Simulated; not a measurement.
**Fe on the In site (bixbyite In2O3 host)**

Level of theory: PBE, PAW (plane waves to 420 eV). The supercell holds 80 host sites (1×1×1 repeats of a cell of 80 atoms), with a 2×2×2 Γ-centred k-point sampling for the final energies. Site at the start: the In(2) site. Charged cells carry a point-charge image correction with potential alignment at far atoms. Dielectric constants: PBE linear response of the host. Host gap at this level: 0.94 eV. Finite-size and sampling errors can reach tenths of an eV here. Levels are measured in PBE's own, too narrow, gap. Spin–orbit coupling is left out, and no Hubbard U is applied to the open shells. Each state is the lowest found from its start.

Formation energies E_f are given with the Fermi level at the valence-band maximum. Chemical conditions: O-rich (Δμ(In) = -3.89 eV, Δμ(Fe) = -2.97 eV, bounded by Fe2O3 (R-3c); only phases computed here count, gases as isolated molecules at 0 K). The Fe2O3 cell relaxed to a volume far below that of real hematite, which points to a low-spin state in place of the high-spin antiferromagnetic ground state. This makes Δμ(Fe) too high and all formation energies here too low, by the same amount for each charge; differences between charges and spin states aren't touched. Reference phases: Fe: bcc Fe, ferromagnetic, In: tetragonal indium.

Charges with a result: +1, 0, −1. Others weren't obtained, and one of them could lie lower, also by skipping a charge.

```csv
charge,moment (μB),point group,largest move off a lattice site (Å),image correction with alignment (eV),"E_f, O-rich (eV)",above the lowest spin state (eV)
+1,4.0,Ci,0.33,0.06,-0.34,0.00
+1†,not spin-polarised,–,0.27,0.05,–,0.86
0†,5.0,–,0.12,0.00,0.55,0.00
0†,5.0,–,0.12,0.00,0.55,0.00
−1†,fractional,–,0.08,0.19,–,0.00
−1†,not spin-polarised,–,0.19,0.21,–,0.89
```

† Not settled in this cell, so no level is given: charge 0: level within 0.1 eV of a band edge or past it; charge −1: fractional moment, a level filled in part, carriers not clearly localised, level within 0.1 eV of a band edge or past it.

Point groups are those of the whole cell at tolerances of 0.03 and 0.1 Å ("near" where only the looser one holds); none is given for unsettled states.

Starting moments that weren't kept: charge 0 began with 1 μB and ended with 5.0; charge −1 began with 4 μB and ended with 4.5.

Flagged in the runs: a host whose relaxation on this sampling wasn't shown to rest, a strain field that reaches the edge of the cell, host ions not shown at rest.

All states together cost roughly 7 core-hours.
